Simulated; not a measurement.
Start of a relaxation of a bare Fe wire along [111], 7 atoms a period:

```yaml
crystal:
  lattice:
    - [16.00000, 0.00000, 0.00000]
    - [0.00000, 15.50000, 0.00000]
    - [0.00000, 0.00000, 2.45085]
  atoms:
    - { symbol: Fe, position: [0.35558, 0.50000, 0.33333], spin: 2.7 }
    - { symbol: Fe, position: [0.42779, 0.37090, 0.66667], spin: 2.7 }
    - { symbol: Fe, position: [0.42779, 0.62910, 0.66667], spin: 2.7 }
    - { symbol: Fe, position: [0.50000, 0.50000, 0.00000], spin: 2.7 }
    - { symbol: Fe, position: [0.57221, 0.37090, 0.33333], spin: 2.7 }
    - { symbol: Fe, position: [0.57221, 0.62910, 0.33333], spin: 2.7 }
    - { symbol: Fe, position: [0.64442, 0.50000, 0.66667], spin: 2.7 }
```

Computed with PBE (plane waves to 420 eV, PAW). Mesh 1×1×26. Collinear spin, started with parallel moments. Isolated but for its images some 11 Å away. An idealised model, cut from the bulk lattice. No Hubbard term is applied. Fermi–Dirac width 0.05 eV. Atoms and the period are free.

### Question
What does it relax into, and how much energy is released?

### Answer
The free energy falls by 0.084 eV a period.

```yaml
crystal:
  lattice:
    - [16.00000, 0.00000, 0.00000]
    - [0.00000, 15.50000, 0.00000]
    - [0.00000, 0.00000, 2.44287]
  atoms:
    - { symbol: Fe, position: [0.35829, 0.50000, 0.31354] }
    - { symbol: Fe, position: [0.42914, 0.37331, 0.68645] }
    - { symbol: Fe, position: [0.42914, 0.62669, 0.68645] }
    - { symbol: Fe, position: [0.50000, 0.50000, 0.00000] }
    - { symbol: Fe, position: [0.57086, 0.37331, 0.31355] }
    - { symbol: Fe, position: [0.57086, 0.62669, 0.31355] }
    - { symbol: Fe, position: [0.64171, 0.50000, 0.68646] }
```
